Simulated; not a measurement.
## Sc2B (model structure, started from the Ca2N type, R-3m, No. 166, 3 atoms in the cell)

Level of theory: r²SCAN+rVV10 (PAW).

Numerical settings: plane-wave cutoff 560 eV, 18×18×18 k mesh, Fermi–Dirac smearing 0.05 eV, scalar-relativistic PAW data made under PBE.

Cell (relaxed at this level):

```yaml
crystal:
  lattice:
    - [1.81408, 1.04736, 5.28297]
    - [-1.81408, 1.04736, 5.28297]
    - [0.00000, -2.09471, 5.28297]
  atoms:
    - { symbol: Sc, position: [0.74120, 0.74120, 0.74120] }
    - { symbol: Sc, position: [0.25880, 0.25880, 0.25880] }
    - { symbol: B, position: [0.00000, 0.00000, 0.00000] }
```

| Quantity | Value |
|---|---|
| band gap | none |

Note: the relaxation could raise the start's symmetry but not lower it, so the cell can be a saddle point.

The computed numbers hold no vibrational or temperature effects.

It cost very roughly 10 core-minutes of CPU time.

A model structure was made by putting elements into a prototype or built by hand; it is no filed structure, need not be a known phase, and can be a saddle point held by its symmetry.

The program is a code for electronic structure.
